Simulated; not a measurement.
Start from SnO2 in the rutile structure (space group P4_2/mnm, No. 136).

```
CELL_PARAMETERS angstrom
      4.82755     0.00000     0.00000
      0.00000     4.82755     0.00000
      0.00000     0.00000     3.23815
ATOMIC_POSITIONS crystal
  Sn 0.00000 0.00000 0.00000
  Sn 0.50000 0.50000 0.50000
  O  0.30658 0.30658 0.00000
  O  0.80658 0.19342 0.50000
  O  0.19342 0.80658 0.50000
  O  0.69342 0.69342 0.00000
```

The values are results of DFT with PBE, PAW potentials and a 420 eV plane-wave cutoff, no SOC, not measurements.

For the base:

```
Quantity                           Result
----------------------------  -----------
Gap between the host's bands      0.68 eV
Gap character                 direct at Γ
```

It is then changed as follows: hole doping at 2.0×10^22 cm⁻³ (1.51 per cell), with a uniform compensating background at fixed cell (atoms relaxed) and a 300 K Fermi–Dirac width, without spin polarisation.

Problem. How does this affect the gap between the host's bands?

Solution. The gap between the host's bands rises by 0.75 eV, from 0.68 eV to 1.43 eV.

Problem. What does the calculation give for the Fermi level from band edge after the change?

Solution. The Fermi level relative to the doped band's edge (positive inside the band; to 0.05 eV) amounts to +0.60 eV.

Problem. How does this affect the gap character?

Solution. The gap character is still direct at Γ.

Charged cell with a jellium background: band edges are those of the host's band count, energies are not comparable with the neutral cell, and many-body gap narrowing is missing. Holes this dense in O 2p bands can spin-polarise, which was not tried. Whether these cells are dynamically stable was not tested.
